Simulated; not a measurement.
Take Ge in the diamond structure (space group Fd-3m, No. 227; a = 5.7612 Å) as the base. Axes: x, y, z lie along the cube axes.

Computed with PBE (plane waves to 420 eV, PAW, no SOC).

Strains are applied to the cell and any free atomic positions relax; under biaxial strain the out-of-plane vector relaxes too.

One change was made to it. Results:

```tsv
quantity	base	after
energy relative to the base (free energy F)	0 meV/atom	+4.6 meV/atom
volume per atom	23.90 Å³	24.42 Å³
pressure (mean of the normal stresses, compression positive)	0.0 GPa	-1.2 GPa
band gap	zero	zero
```

Question: What was done to the base?
A. biaxial strain −4.24 %, plane normal [110], relaxed out of plane
B. uniaxial strain ε_xx = +1.08 %
C. isotropic strain −5.25 %
D. biaxial strain +1.70 %, plane normal [001], relaxed out of plane
E. uniaxial strain ε_zz = +0.54 %

Answer: D, biaxial strain +1.70 %, plane normal [001], relaxed out of plane. For comparison, the energy relative to the base in the other runs: biaxial strain −4.24 %, plane normal [110], relaxed out of plane gives +39 meV/atom; uniaxial strain ε_xx = +1.08 % gives +0.9 meV/atom; isotropic strain −5.25 % gives +134 meV/atom; uniaxial strain ε_zz = +0.54 % gives +0.2 meV/atom.

A case with no gap was solved on a k-mesh chosen for an insulator, which is coarse for it. Stability against distortions was not tested. The zero or small gap of Ge can change with the level of theory.

The program is a first-principles code.
